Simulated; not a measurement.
Start of a relaxation of (GaAs)1/(MgSe)15 zinc blende (110) superlattice on GaAs (MgSe held in this type, which need not be the stable form) (the substrate's cell is 0.1 % off cubic on its mesh, so the two in-plane strains differ):

```
CELL_PARAMETERS angstrom
      4.06417     0.00000     0.00000
      0.00000     5.74176     0.00000
      0.00000     0.00000    34.76631
ATOMIC_POSITIONS crystal
  Ga 0.00000 0.00000 0.00000
  As 0.50000 0.25000 0.00000
  Mg 0.50000 0.50000 0.06061
  Se 0.00000 0.75000 0.06061
  Mg 0.00000 0.00000 0.12338
  Se 0.50000 0.25000 0.12338
  Mg 0.50000 0.50000 0.18615
  Se 0.00000 0.75000 0.18615
  Mg 0.00000 0.00000 0.24892
  Se 0.50000 0.25000 0.24892
  Mg 0.50000 0.50000 0.31169
  Se 0.00000 0.75000 0.31169
  Mg 0.00000 0.00000 0.37446
  Se 0.50000 0.25000 0.37446
  Mg 0.50000 0.50000 0.43723
  Se 0.00000 0.75000 0.43723
  Mg 0.00000 0.00000 0.50000
  Se 0.50000 0.25000 0.50000
  Mg 0.50000 0.50000 0.56277
  Se 0.00000 0.75000 0.56277
  Mg 0.00000 0.00000 0.62554
  Se 0.50000 0.25000 0.62554
  Mg 0.50000 0.50000 0.68831
  Se 0.00000 0.75000 0.68831
  Mg 0.00000 0.00000 0.75108
  Se 0.50000 0.25000 0.75108
  Mg 0.50000 0.50000 0.81385
  Se 0.00000 0.75000 0.81385
  Mg 0.00000 0.00000 0.87662
  Se 0.50000 0.25000 0.87662
  Mg 0.50000 0.50000 0.93939
  Se 0.00000 0.75000 0.93939
```

All values below come from PBE (plane waves to 420 eV, PAW). Spin–orbit coupling is left out. Its k-point mesh 8×6×1, Fermi–Dirac width 0.01 eV.

Held fixed: cell quantities a, b, angles; free forces relaxed under 0.02 eV/Å.

What does it relax into, and how much energy is released?

The energy falls by 0.448 eV, and the end has space group Pmm2, which the start had and the run cannot lower.

```
CELL_PARAMETERS angstrom
      4.06417     0.00000     0.00000
      0.00000     5.74176     0.00000
      0.00000     0.00000    35.21488
ATOMIC_POSITIONS crystal
  Ga 0.00000 0.00160 0.00000
  As 0.50000 0.23190 0.00000
  Mg 0.50000 0.48108 0.06084
  Se 0.00000 0.75485 0.05964
  Mg 0.00000 0.99280 0.12286
  Se 0.50000 0.26015 0.12449
  Mg 0.50000 0.49305 0.18685
  Se 0.00000 0.76132 0.18588
  Mg 0.00000 0.99232 0.24884
  Se 0.50000 0.26035 0.24934
  Mg 0.50000 0.49281 0.31196
  Se 0.00000 0.76095 0.31169
  Mg 0.00000 0.99254 0.37448
  Se 0.50000 0.26068 0.37461
  Mg 0.50000 0.49274 0.43730
  Se 0.00000 0.76090 0.43725
  Mg 0.00000 0.99262 0.50000
  Se 0.50000 0.26078 0.50000
  Mg 0.50000 0.49274 0.56270
  Se 0.00000 0.76090 0.56275
  Mg 0.00000 0.99254 0.62552
  Se 0.50000 0.26068 0.62539
  Mg 0.50000 0.49281 0.68804
  Se 0.00000 0.76095 0.68831
  Mg 0.00000 0.99232 0.75116
  Se 0.50000 0.26035 0.75066
  Mg 0.50000 0.49305 0.81315
  Se 0.00000 0.76132 0.81412
  Mg 0.00000 0.99280 0.87714
  Se 0.50000 0.26015 0.87551
  Mg 0.50000 0.48108 0.93916
  Se 0.00000 0.75485 0.94036
```
